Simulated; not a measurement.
fcc Yb was calculated with LDA (PAW).

Numerical settings: plane-wave cutoff 520 eV, 20×20×20 k mesh, Fermi–Dirac smearing of 0.0246 eV (narrowed automatically from the default 0.1 eV), no spin polarisation, scalar-relativistic PAW data made under PBE.

Computed at the level's own relaxed cell.

Hill averages of the elastic tensor: K = 24.2 GPa, G = 9.1 GPa. The crystal is very anisotropic in shear at this level: G is the midpoint of widely separated bounds, 16.2 GPa (Voigt) and 1.9 GPa (Reuss). Volume 29.662 Å³/atom, mean atomic mass 173.040 u.

**Question.** Work out the density, the sound velocities of a polycrystal and the elastic Debye temperature at this level.

**Answer.** ρ = 1.66054 × 173.040/29.662 = 9.687 g/cm³. v_l = √[(K + 4G/3)/ρ] = 1.937 km/s and v_t = √(G/ρ) = 0.969 km/s. The mean follows from 3/v_m³ = 1/v_l³ + 2/v_t³: v_m = 1.087 km/s. Θ_D = (ħ/k_B) v_m (6π²/V)^(1/3) = 76.38 K Å s/km × 1.087 × 1.2592 Å⁻¹ = 105 K, counting all atoms of the cell. With the bounds on G so far apart, v_t and Θ_D are only rough estimates.

The program is a first-principles code.
